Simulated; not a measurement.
A 65-atom cell of P interstitial started as a split pair with P in zinc-blende GaP, charge −1, off equilibrium (a step of a relaxation). Calculation: PBE, PAW (plane waves to 420 eV). 2×2×2 shifted k-points, no spin polarisation. The relaxation began from the geometry relaxed at the charge before, with small random moves. Other starts of this defect can end lower.

```
65
Lattice="11.015 0.000 0.000 0.000 0.000 -11.015 0.000 11.015 0.000" Properties=species:S:1:pos:R:3 pbc="T T T"
Ga    -0.024    -0.025    -0.042
Ga    -0.169     2.578    -2.955
Ga     2.902     2.611     0.178
Ga     2.745    -0.008    -2.784
P      1.395     1.330    -4.159
P      4.147     1.392    -1.440
P      4.144     4.104    -4.217
Ga    -0.203     5.660     0.173
Ga     0.006     8.269    -2.781
Ga     2.778     8.278    -0.042
Ga     2.939     5.671    -2.949
P      1.373     9.641    -1.402
P      1.370     6.911    -4.149
P      4.221     6.982    -1.433
P      4.142     9.645    -4.160
Ga    -0.010    -0.010    -5.527
Ga    -0.002     2.749    -8.273
Ga     2.750     2.759    -5.552
Ga     2.765    -0.041    -8.239
P      1.380     4.133    -6.908
P      1.388     1.317    -9.626
P      4.136     1.373    -6.905
P      4.188     4.184    -9.613
Ga     0.006     5.510    -5.549
Ga    -0.008     8.295    -8.249
Ga     2.772     8.272    -5.528
Ga     2.753     5.509    -8.265
P      1.373     9.634    -6.875
P      1.419     6.969    -9.591
P      4.141     6.891    -6.903
P      4.130     9.643    -9.649
Ga     5.515    -0.011    -0.013
Ga     5.520     2.758    -2.784
Ga     8.238     2.730    -0.046
Ga     8.208    -0.052    -2.799
P      6.886     4.127    -1.405
P      6.878     1.367    -4.158
P      9.544     1.288    -1.435
P      9.596     4.153    -4.214
Ga     5.525     5.538    -0.047
Ga     5.564     8.316    -2.790
Ga     8.253     8.267    -0.014
Ga     8.249     5.495    -2.779
P      6.888     9.635    -1.377
P      6.900     6.897    -4.155
P      9.619     6.934    -1.421
P      9.633     9.629    -4.158
Ga     5.508     0.007    -5.536
Ga     5.540     2.747    -8.248
Ga     8.251     2.734    -5.533
Ga     8.254    -0.010    -8.280
P      6.887     4.135    -6.875
P      6.886     1.379    -9.649
P      9.631     1.366    -6.904
P      9.558     4.141    -9.593
Ga     5.515     5.524    -5.535
Ga     5.514     8.271    -8.280
Ga     8.264     8.252    -5.538
Ga     8.219     5.515    -8.242
P      6.883     9.643    -6.904
P      6.890     6.886    -9.647
P      9.639     6.888    -6.912
P      9.635     9.636    -9.645
P      0.668     3.371    -0.874
P      2.143     4.856    -0.857
```

Which atoms (counted from 1) feel the largest forces, and how much energy is released by the end of this relaxation?


```csv
atom,Fx,Fy,Fz,size (eV/Å)
P65,1.10,1.36,-0.91,1.97
P64,-1.46,-0.98,-0.79,1.93
Ga11,-0.42,-0.55,1.12,1.32
Ga8,1.06,-0.36,-0.53,1.23
Ga2,0.34,0.60,1.00,1.22
Ga3,-0.20,0.61,-0.76,0.99
```
Relaxation lowers the energy by 0.78 eV.
